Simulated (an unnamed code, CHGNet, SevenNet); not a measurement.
MoN (P6₃/mmc, No. 194, 8 atoms in the cell; start mp-1078389; a measured phase of this formula has another space group): properties by level of theory

| level (code) | equilibrium lattice constant a (Å) | lattice parameter c (Å) |
|---|---|---|
| CHGNet 0.3.0 | ? | 11.419 |
| SevenNet-l3i5 | ? | ? |
| LDA (unnamed code) | 2.818 | 11.229 |
| PBE (unnamed code) | ? | 11.398 |
| PBE-D3(BJ) (unnamed code) | 2.836 | 11.335 |

**Question.** Fill in the missing entries.

**Answer.** 
- CHGNet 0.3.0, equilibrium lattice constant a (Å): 2.879
- SevenNet-l3i5, equilibrium lattice constant a (Å): 2.870
- SevenNet-l3i5, lattice parameter c (Å): 11.453
- PBE (unnamed code), equilibrium lattice constant a (Å): 2.859

Caveats: the relaxation could not lower the start's symmetry, so the cell can be a saddle point above a distorted one (CHGNet 0.3.0, SevenNet-l3i5, LDA, PBE, PBE-D3(BJ)). The unnamed code's density-functional and Hartree–Fock values are scalar-relativistic unless marked +SOC, with PAW data made under PBE.

The crystal itself was run without spin with LDA, PBE, PBE-D3(BJ); a magnetic state was not tried in these runs.

Computed values are for the static lattice.

A start named mp-… is a Materials Project structure, which need not be a measured phase.
